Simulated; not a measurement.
A structure of hcp Mg (1 0 0) on wurtzite GaN (1 0 0) (film strained to the substrate, started from cuts of the bulks and a machine-learned relaxation; slabs Ga10N10 and Mg8, which can lie off the formulas) off equilibrium:

```xyz
28
Lattice="5.2431 0.0000 0.0742 0.0000 3.2185 0.0000 2.1351 -0.2701 26.4972" Properties=species:S:1:pos:R:3 pbc="T T T"
Ga     2.6628     1.6095     2.0742
Ga     5.4411     0.0019     1.4356
N      4.6476     1.6104     2.1869
N      2.0445    -0.0007     1.2342
Ga     2.6473     0.0022     4.8953
Ga     5.3037     1.6112     4.0584
N      4.6243     0.0021     4.9519
N      2.0185     1.6113     3.9842
Ga     2.6273     1.6148     7.6704
Ga     5.2587     0.0042     6.8070
N      4.5933     1.6143     7.7351
N      1.9826     0.0050     6.7628
Ga     2.6015     0.0181    10.4439
Ga     5.2347     1.6252     9.5772
N      4.5692     0.0167    10.5227
N      1.9560     1.6265     9.5421
Ga     2.5916     1.6437    13.2237
Ga     5.1879     0.0301    12.3765
N      4.5308     1.6407    13.4206
N      1.9175     0.0330    12.3160
Mg     6.8176     0.2930    16.9968
Mg     4.3143     0.0248    15.1197
Mg     6.6372     1.8942    19.6857
Mg     4.1358     1.8398    17.8475
Mg     6.4917     0.2629    22.4017
Mg     3.9557     0.2717    20.5757
Mg     6.4220     1.8729    25.0098
Mg     3.8371     1.8740    23.2986
```

Calculation: PBE (plane waves to 420 eV, PAW). Spin–orbit coupling is left out; the runs are not spin-polarised. Its k-point mesh 6×10×1, Fermi–Dirac width 0.05 eV.

Problem. What forces act on the atoms (eV/Å, in the order given), and what is the pressure?

Solution. 
| atom | Fx | Fy | Fz |
|---|---|---|---|
| Ga1 | 0.084 | -0.015 | -0.342 |
| Ga2 | -0.106 | 0.034 | -0.416 |
| N3 | -0.192 | -0.004 | -0.091 |
| N4 | 0.282 | -0.023 | 0.096 |
| Ga5 | -0.014 | 0.004 | -0.162 |
| Ga6 | -0.010 | 0.006 | -0.026 |
| N7 | -0.004 | 0.003 | 0.175 |
| N8 | 0.065 | -0.004 | 0.309 |
| Ga9 | -0.101 | 0.009 | 0.067 |
| Ga10 | -0.041 | 0.009 | -0.092 |
| N11 | 0.075 | 0.006 | -0.015 |
| N12 | 0.052 | 0.008 | 0.105 |
| Ga13 | -0.077 | 0.004 | 0.114 |
| Ga14 | -0.084 | -0.003 | 0.155 |
| N15 | 0.012 | 0.005 | -0.056 |
| N16 | 0.067 | -0.001 | -0.126 |
| Ga17 | -0.575 | -0.044 | 0.441 |
| Ga18 | 0.199 | -0.004 | 0.225 |
| N19 | 0.165 | -0.007 | -0.072 |
| N20 | -0.083 | -0.017 | -0.109 |
| Mg21 | 0.083 | -0.002 | -0.368 |
| Mg22 | 0.135 | 0.041 | -0.243 |
| Mg23 | 0.001 | -0.012 | 0.056 |
| Mg24 | 0.035 | -0.011 | -0.077 |
| Mg25 | 0.020 | 0.010 | -0.029 |
| Mg26 | 0.036 | -0.008 | -0.079 |
| Mg27 | -0.048 | 0.008 | 0.549 |
| Mg28 | 0.023 | 0.008 | 0.011 |

Pressure: -0.17 GPa.
